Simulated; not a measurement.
Worked example: relaxation of cell and atoms of Cr (Im-3m, 1 atom in the cell).

Method: PBE (plane waves, PAW).

```
Cr
1.0
   -1.41840     1.41840     1.41840
    1.41840    -1.41840     1.41840
    1.41840     1.41840    -1.41840
Cr
1
Direct
  0.00000   0.00000   0.00000
```
Moments meant for the start (each program seeds them in its own way; μB, in the order of the atoms Cr): 3.0.

Reference input (self-consistent single point, DFT, PBE, plane waves, default PAW files): kpoints.mp_grid.grid = 13 13 13; hamiltonian.xc = pbe; hamiltonian.pseudopotentials = {kind: paw} (the program's default PAW files); magnetization.spin_polarized = true; scf.occupations.method = fermi_dirac; scf.occupations.width = 0.0073 Ry. This run's input differs from it in these lines:

```diff
@@ -21,2 +21,4 @@
     width: 0.0073 Ry
+relax:
+  cell: {}
 output:
```

The program printed (abridged):

```
   [... SCF lines of the steps left out ...]
relax step   1: F+E_penalty+E_count = -3377.74938915 eV  Δ(F+E_penalty+E_count) = +0.000e0 eV  max|allowed force component| = 0.000e0 eV/Å  Δτ_max = 0.0000 Å  P = +3.273 GPa  Ω = 11.414 Å³  (11 SCF iters, dr2 threshold 1.00e-7 eV, accepted)
relax step   2: F+E_penalty+E_count = -3377.75069252 eV  Δ(F+E_penalty+E_count) = -1.303e-3 eV  max|allowed force component| = 0.000e0 eV/Å  Δτ_max = 0.0000 Å  P = +0.645 GPa  Ω = 11.527 Å³  energy of the carried Pulay correction = -6.912e-5 eV  (8 [...]
relax step   3: F+E_penalty+E_count = -3377.75073288 eV  Δ(F+E_penalty+E_count) = -4.036e-5 eV  max|allowed force component| = 0.000e0 eV/Å  Δτ_max = 0.0000 Å  P = +0.012 GPa  Ω = 11.555 Å³  energy of the carried Pulay correction = -8.619e-5 eV  (7 [...]
relax step   4: F+E_penalty+E_count = -3377.75082456 eV  Δ(F+E_penalty+E_count) = -9.168e-5 eV  max|allowed force component| = 0.000e0 eV/Å  Δτ_max = 0.0000 Å  P = +0.021 GPa  Ω = 11.555 Å³  stress off target by 2.07e-2 GPa  SCF on the basis [...]
basis re-selected at this cell: Δ(F+E_penalty+E_count) = -9.168e-5 eV, ΔP = +0.009 GPa vs the last step
the relaxation's final electronic state is not compared with the one that a single-point calculation of its input finds at the relaxed geometry …
Magnetization: -0.0000 μB (7.0000 up, 7.0000 down)
Absolute magnetization: 0.0000 μB (∫|ρ↑−ρ↓|, with the PAW one-centre terms)
Spin contamination: 0.0000 ħ² per cell (⟨S²⟩ above its minimum at these occupations)
Per-site moments (μB) at R_I (Å): [(-3.31107701051809e-10, 1.017559341161221)]
Free energy (F): -3377.750825 eV
   [... lines left out ...]
Fermi energy:    19.437746 eV
   [... lines left out ...]
to start a new deck from the relaxed geometry:
  cell:  # Å, volume = 11.5554 Å³
    - [-1.424213720086907, 1.424213720086907, 1.424213720086907]
    - [1.424213720086907, -1.424213720086907, 1.424213720086907]
    - [1.424213720086907, 1.424213720086907, -1.424213720086907]
  atoms:
    - { symbol: Cr, position: [0.0, 0.0, 0.0] }
```

The run converged.  The full log also holds: “iter 6 did not close the SCF: its close was put off for a magnetic moment that had not settled (scf_convergence_deferred on its scf_iter line)”.

Summary of the result:
* **Free energy E − TS (on the zero of these files)**: -3377.7508 eV
* **Fermi level (on the code's own zero)**: 19.44 eV
* **Pressure**: 0.02 GPa
* **Size of the cell's spin moment**: 0.00 μB
* **Final cell**: a = b = c = 2.467 Å, α = β = γ = 109.47°
* **Final volume per atom**: 11.56 Å³
* **Relaxation steps**: 4

The starting cell was generated: these elements placed on a structure prototype, without a prior relaxation; it need not be a known phase or ordering of this composition. Its lattice was rescaled by a random factor within 2.5 % of one. The starting moments vanished: the run ended non-magnetic, which need not be the lowest state. The program warned that a starting moment was not kept. The relaxation keeps the symmetry of its start, so its end need not be a minimum. The program's pressure includes its estimate of the finite-basis (Pulay) stress.

Keys are those of the program.
